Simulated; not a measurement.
Start from HgTe in the zinc blende structure (space group F-43m, No. 216).

```yaml
crystal:
  lattice:
    - [0.00000, 3.25489, 3.25489]
    - [3.25489, 0.00000, 3.25489]
    - [3.25489, 3.25489, 0.00000]
  atoms:
    - { symbol: Te, position: [0.75000, 0.75000, 0.75000] }
    - { symbol: Hg, position: [0.00000, 0.00000, 0.00000] }
```

Method: PBEsol/PAW, no SOC.

For the base:

- Pressure = 0.0 GPa
- Band gap = zero

Now apply this change: every lattice vector is shortened by 5.31 %; the atoms relax in the strained cell.

Problem. Predict the new energy relative to the base.

Solution. The energy grows by 144 meV/atom.

Problem. What does the calculation give for the pressure after the change?

Solution. The pressure goes from zero to 10.5 GPa.

Problem. What happens to the band gap?

Solution. The band gap is still zero.

The mesh was chosen for an insulator and is coarse for the gapless case. With Hg and Te present, leaving out spin-orbit coupling can change the band edges. The compressed cell is held in the zinc blende structure, which real HgTe leaves for denser phases well below this pressure. The final runs are not spin-polarised. The zero gap of the base agrees with nature: zinc blende HgTe is a semimetal with an inverted band order.
